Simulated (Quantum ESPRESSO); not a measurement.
A self-consistent single point of YbIr2 (Fd-3m, 6 atoms in the cell) with Quantum ESPRESSO.

Level of theory: PBEsol, SSSP 1.1.2 efficiency (PBE) pseudopotentials (plane waves; Quantum ESPRESSO 7.5).

The change in words: lattice scaled by 0.98. Reference geometry:
```
YbIr2
1.0
    0.00000     3.76837     3.76837
    3.76837     0.00000     3.76837
    3.76837     3.76837     0.00000
Yb Ir
2 4
Cartesian
  0.00000   0.00000   0.00000
  1.88419   1.88419   1.88419
  4.71047   2.82628   2.82628
  2.82628   2.82628   4.71047
  2.82628   4.71047   2.82628
  4.71047   4.71047   4.71047
```

Reference input (self-consistent single point, DFT, PBEsol, plane waves, SSSP 1.1.2 efficiency (PBE) pseudopotentials): ecutwfc = 50 Ry; ecutrho = 400 Ry; occupations = smearing; smearing = gaussian; degauss = 0.0036749 Ry; input_dft = pbesol; potentials = {Yb: Yb.GGA-PBE-paw-v1.0.UPF, Ir: Ir_pbe_v1.2.uspp.F.UPF}; K_POINTS = automatic 8 8 8 0 0 0; conv_thr = 1e-09 Ry. This run's input differs from it in these lines:

```diff
@@ -34,5 +34,5 @@
 CELL_PARAMETERS angstrom
-   0.000000000     3.768375000     3.768375000
-   3.768375000     0.000000000     3.768375000
-   3.768375000     3.768375000     0.000000000
+   0.000000000     3.693008000     3.693008000
+   3.693008000     0.000000000     3.693008000
+   3.693008000     3.693008000     0.000000000
```

Log, with long lists cut:

```
     Self-consistent Calculation

     iteration #  1     ecut=    50.00 Ry     beta= 0.70

     negative rho (up, down):  1.182E+00 0.000E+00

     total energy              =   -2728.57101536 Ry
     estimated scf accuracy    <       4.43489547 Ry

     iteration #  2     ecut=    50.00 Ry     beta= 0.70

     negative rho (up, down):  1.217E+00 0.000E+00

     total energy              =   -2716.32207928 Ry
     estimated scf accuracy    <     117.28986176 Ry

     iteration #  3     ecut=    50.00 Ry     beta= 0.70

     negative rho (up, down):  1.274E+00 0.000E+00

     total energy              =   -2729.98068556 Ry
     estimated scf accuracy    <       3.95203149 Ry

   [... 19 blocks of this kind left out ...]

     iteration # 23     ecut=    50.00 Ry     beta= 0.70

     negative rho (up, down):  1.263E+00 0.000E+00

     total energy              =   -2730.94371094 Ry
     estimated scf accuracy    <          1.1E-09 Ry

     iteration # 24     ecut=    50.00 Ry     beta= 0.70

     negative rho (up, down):  1.263E+00 0.000E+00
     End of self-consistent calculation

   [... 6 lines left out ...]

   [... 6 lines left out ...]

     the Fermi energy is    21.6463 ev

!    total energy              =   -2730.94371094 Ry
     estimated scf accuracy    <          2.5E-10 Ry
     smearing contrib. (-TS)   =      -0.00129652 Ry
     internal energy E=F+TS    =   -2730.94241442 Ry

     convergence has been achieved in  24 iterations

     negative rho (up, down):  1.263E+00 0.000E+00

     Forces acting on atoms (cartesian axes, Ry/au):

     atom    1 type  1   force =     0.00000000    0.00000000   -0.00000000
   [... zero for the other atoms too ...]

     Total force =     0.000000     Total SCF correction =     0.000000

     negative rho (up, down):  1.263E+00 0.000E+00
          total   stress  (Ry/bohr**3)                   (kbar)     P=       59.62
   0.00040529  -0.00000000  -0.00000000           59.62       -0.00       -0.00
   0.00000000   0.00040529  -0.00000000            0.00       59.62       -0.00
   0.00000000  -0.00000000   0.00040529            0.00       -0.00       59.62

   JOB DONE.
```

The run converged in 24 iterations. Against the reference run the free energy goes down by 2.6 meV/atom and the pressure goes from -6.75 to 5.96 GPa.

The starting cell comes from a database of computed structures (which also holds hypothetical and non-ambient phases and stackings), without a prior relaxation at this level. For this run, on top of that: lattice scaled by 0.98. Spin polarisation is off. With a pressure of about 6 GPa the cell is away from its equilibrium volume at this level.

Cost on one core of a shared machine: roughly 9 min.
